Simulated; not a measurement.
Band offsets of NaNbO3 less KNbO3 at a (001) junction, both in the cubic perovskite type (KNbO3 and NaNbO3 held in this type, which need not be the stable form; untilted and non-polar, as the cell's symmetry holds it, where a distortion can lie lower) on the lattice of KNbO3, plain interfaces, from a 4/4 superlattice relaxed at PBE. Every level ran on that geometry; hybrids on coarser meshes.

Values marked by level come from PBE (plane waves to 420 eV, PAW); HSE06 (plane waves to 420 eV, PAW). Geometries and values that name no level are of the first. Scalar-relativistic, without spin–orbit coupling; the runs are not spin-polarised; PBE gaps are too small against experiment. Its k-point mesh 6×6×1, Fermi–Dirac width 0.01 eV. HSE06 ran on meshes of its own (5×5×5, 4×4×1); its edges and gaps are taken over the mesh and over extra points off it, mostly where PBE has its edges.

```json
[
 {"level": "PBE", "valence offset (eV)": "+0.07", "conduction offset (eV)": "–", "alignment": "–"},
 {"level": "HSE06 edges, PBE line-up", "valence offset (eV)": "(withheld)", "conduction offset (eV)": "(withheld)", "alignment": "(withheld)"},
 {"level": "HSE06", "valence offset (eV)": "(withheld)", "conduction offset (eV)": "(withheld)", "alignment": "–"}
]
```

Some entries are withheld; supply them.


- HSE06 edges, PBE line-up, valence offset (eV): +0.09
- HSE06 edges, PBE line-up, conduction offset (eV): +0.15
- HSE06 edges, PBE line-up, alignment: type II
- HSE06, valence offset (eV): +0.10
- HSE06, conduction offset (eV): +0.16

Against the last row, PBE's valence offset differs by -0.03 eV (PBE less that row).
